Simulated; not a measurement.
The parent structure is HgS in the zinc blende structure (space group F-43m, No. 216; a = 5.8759 Å). Axes: x, y, z lie along the cube axes.

Structures relaxed with PBEsol, without spin-orbit coupling.

Base:

Simulated powder pattern, Cu Kα1, λ = 1.54056 Å (kinematic, ideal powder, no thermal factors, no anomalous dispersion; the 10 strongest lines at most, above 2 %, up to 2θ = 90°):

```tsv
2θ (°)	I/Imax (%)	hkl
26.25	100	(111)
30.40	35	(200)
43.53	52	(220)
51.54	49	(311)
54.02	10.0	(222)
63.25	8.6	(400)
69.70	20	(331)
71.78	13	(420)
79.92	18	(422)
85.87	16	(333)
```

After one change:

Simulated powder pattern, Cu Kα1, λ = 1.54056 Å (kinematic, ideal powder, no thermal factors, no anomalous dispersion; the 10 strongest lines at most, above 2 %, up to 2θ = 90°):

```tsv
2θ (°)	I/Imax (%)
25.95	100
26.56	98
30.41	69
42.76	18
43.54	68
44.33	16
51.04	34
51.37	17
51.72	15
52.08	31
```

Which of these changes matches the shifts?
A. strain tensor (xx, yy, zz, yz, xz, xy) = (−1.80, +1.50, +0.33, +0.69, +0.73, +0.71) %
B. uniaxial strain ε_zz = +2.71 %
C. tensor shear ε_xz = −1.72 %
D. biaxial strain +1.05 %, plane normal [001], relaxed out of plane

C, tensor shear ε_xz = −1.72 %. Its volume per atom is 25.35 Å³ against 25.36 Å³, and its space group is Imm2 (No. 44).

No phonon test of stability was made. All final runs are without spin polarisation.
